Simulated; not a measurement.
Alloy series in TaS2

Consider TaS2 in the CdI2 type structure (space group P-3m1, No. 164; a = 3.275 Å, c = 5.588 Å; layered, stacked along the Cartesian z axis).

The other end (x = 1) is TaO$_{2}$ in the CdI2 type structure (space group P-3m1, No. 164; a hypothetical phase, not in the database extracts checked; layered, stacked along the Cartesian z axis): 12.03 Å³/atom, gap zero; this end may not be an ambient phase.

O replaces a fraction x of S; each row is one arrangement (x, atoms in the cell, starting space group or random), fully relaxed.

All numbers come from an electronic-structure code, PBEsol-D3(BJ), PAW, cutoff 420 eV, without spin-orbit coupling.

Notes on the quantities. mixing energy: to 0.01 eV only: unlike meshes or grids; against an end that may be hypothetical.

```json
[
 {"change": "base", "volume per atom": "17.30 Å³", "mixing energy": "–"},
 {"change": "x(O) = 0.25, 6 atoms, P3m1", "volume per atom": "15.98 Å³", "mixing energy": "…"},
 {"change": "x(O) = 0.25, 6 atoms, Cm", "volume per atom": "16.67 Å³", "mixing energy": "+0.03 eV/atom"},
 {"change": "x(O) = 0.75, 6 atoms, Cm", "volume per atom": "…", "mixing energy": "-0.01 eV/atom"}
]
```

Question: Fill in the withheld entries from the trend.

Answer: 
- x(O) = 0.25, 6 atoms, P3m1, mixing energy: +0.05 eV/atom
- x(O) = 0.75, 6 atoms, Cm, volume per atom: 14.27 Å³

These are small ordered cells, not random alloys; other orderings at the same x differ. Spin-orbit coupling, missing from the scalar runs, can matter with Ta. No phonon test of stability was made. No Hubbard U is applied, and correlation can decide whether such a compound is a metal. The final runs are not spin-polarised. An odd electron count without spin: TaS2 and TaO2.
